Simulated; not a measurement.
Base system: KI in the rock salt structure (space group Fm-3m, No. 225; a = 7.1824 Å). Axes: x, y, z lie along the cube axes.

All numbers come from PBE (PAW, spin-orbit coupling left out).

The change: uniaxial strain ε_zz = +3.00 %, all other strain components held at zero; the atoms relax in the strained cell.

**Question.** Predict the stress tensor and what it implies for the stiffness.

**Answer.** Stress of the strained cell less that of the base (GPa, compression positive):
```
  -0.11    0.00    0.00
   0.00   -0.11    0.00
   0.00    0.00   -0.58
```

Then −Δσ_ii/ε with ε = 0.0300 gives secant stiffness values (nonlinear terms included at this strain): C33 ≈ 19 GPa.

Whether these cells are dynamically stable was not tested.
